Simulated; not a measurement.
rock-salt CaO (0 0 1) on zinc-blende InSb (0 0 1) (film strained to the substrate, faces as cut)

A periodic stack without vacuum, rock-salt CaO (0 0 1) on zinc-blende InSb (0 0 1) (film strained to the substrate, faces as cut): substrate slab In4Sb4, film Ca12O12, surface cells [[1, 0], [1, 1]] and [[0, -1], [2, 1]], film strained by -2.9 and -2.9 %, faces Sb/In and CaO/CaO as cut (like faces can put a slab off its formula).

The start was prepared with a machine-learned potential, and the result is one local minimum, with the in-plane cell held and forces under 0.04 eV/Å; the film can end far from its bulk form.

Calculation: PBE (plane waves to 420 eV, PAW). Scalar-relativistic, without spin–orbit coupling; the runs are not spin-polarised. Its k-point mesh 5×5×1, Fermi–Dirac width 0.05 eV.

- interface area: 22.0 Å²
- period: 28.07 Å
- gaps between the outermost planes at the two interfaces: 2.50 and 2.94 Å
- Ca–In contacts across the interfaces within 1.22 times the sum of covalent radii: 4, mean 3.55 Å
- Ca–Sb contacts across the interfaces within 1.22 times the sum of covalent radii: 3, mean 3.59 Å
- In–O contacts across the interfaces within 1.22 times the sum of covalent radii: 1, mean 2.51 Å
- two interfaces: unlike, so that offsets are their mean

```xyz
32
Lattice="4.6933 0.0000 0.0424 -0.0002 4.6934 0.0132 -2.0811 -1.8758 28.0438" Properties=species:S:1:pos:R:3 pbc="T T T"
In     0.0406     0.0639     6.1972
In     2.1864     1.5463     2.7657
In     1.6187     0.1358    12.0649
In     2.1543     2.5040     9.5690
Sb    -0.0287     2.4580     4.3969
Sb     3.7448    -0.7931     1.9424
Sb    -0.1891     2.4772    11.3671
Sb     2.3639     0.1582     7.8667
Ca     1.3247     0.1128    17.2104
Ca    -1.0273     2.4603    17.1732
Ca    -0.9897     0.1214    14.6917
Ca     1.3351     2.4687    14.7278
Ca     1.2768     0.0968    22.1222
Ca    -1.0706     2.4430    22.1032
Ca    -1.0470     0.1045    19.6360
Ca     1.2983     2.4518    19.6641
Ca     1.2338     0.0816    27.0373
Ca    -1.1116     2.4222    27.0388
Ca    -1.0914     0.0864    24.5610
Ca     1.2545     2.4359    24.5809
O     -1.0209     0.1136    17.1172
O      1.3187     2.4603    17.1481
O      1.3538     0.1216    14.5628
O     -1.0177     2.4677    14.8598
O     -1.0695     0.0961    22.0469
O      1.2764     2.4440    22.0844
O      1.3004     0.1051    19.5989
O     -1.0485     2.4514    19.6281
O     -1.1102     0.0740    26.9033
O      1.2273     2.4364    26.9635
O      1.2554     0.0902    24.5494
O     -1.0930     2.4330    24.5391
```
